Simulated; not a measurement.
Starting structure for O on the 1x1 (101) (indexed on the two-atom tetragonal cell) surface of TiAl (cut with top plane Al + Ti), one in a 1x1 cell, started at the site 'hollow Al-Ti-Ti over Al at depth 2.4 Å'.

```yaml
crystal:
  lattice:
    - [2.82550, 0.00000, 0.00000]
    - [0.00000, 4.95231, 0.00000]
    - [0.00000, 0.00000, 26.00000]
  atoms:
    - { symbol: Al, position: [0.00000, 0.66085, 0.36361] }
    - { symbol: Ti, position: [0.50000, 0.16285, 0.36891] }
    - { symbol: Al, position: [0.00000, 0.34787, 0.45491] }
    - { symbol: Ti, position: [0.50000, 0.84801, 0.45596] }
    - { symbol: Al, position: [0.00000, 0.02454, 0.54509] }
    - { symbol: Ti, position: [0.50000, 0.52440, 0.54404] }
    - { symbol: Al, position: [0.00000, 0.71156, 0.63639] }
    - { symbol: Ti, position: [0.50000, 0.20957, 0.63109] }
    - { symbol: O, position: [0.00000, 0.04227, 0.69409] }
```

These are PBE (plane waves to 420 eV, PAW) values and carry that method's errors.

Set-up: 9 atoms, 7.1 Å thick at the start under the adsorbate (thin: gaps and levels are the slab's own); mesh 10x6x1; 0.1 eV smearing; dipole correction on; 4 atoms held, the rest relaxed; symmetry of the start imposed; no spin, no spin-orbit, no U, no dispersion correction. Held atoms (counted from 1): 1, 2, 3, 4.

Question: Which atoms move most when this structure relaxes, how far, and what energy is gained?

Answer: the energy falls by 2.26 eV. At the end it is bonded to Al + Ti. In PBE this state lies 0.08 eV over the lowest of the starts that converged ('hollow Al-Ti-Ti over Al at depth 4.7 Å'). Moves over a fifth of the largest (Å, atoms counted from 1):

```
atom    Δx     Δy     Δz
----  ----  -----  -----
O9    0.00  -0.27  -0.65
Al7   0.00  -0.24  -0.04
Ti8   0.00  -0.07   0.16
```

Path of the relaxation:

| step | E − E_final (eV) | largest force component (eV/Å) |
|---|---|---|
| 1 | 2.255 | 5.285 |
| 2 | 0.866 | 3.712 |
| 3 | 0.493 | 3.014 |
| 4 | 0.064 | 0.792 |
| 5 | 0.014 | 0.307 |
| 6 | 0.009 | 0.284 |
| 7 | 0.000 | 0.055 |
| 8 | 0.000 | 0.024 |
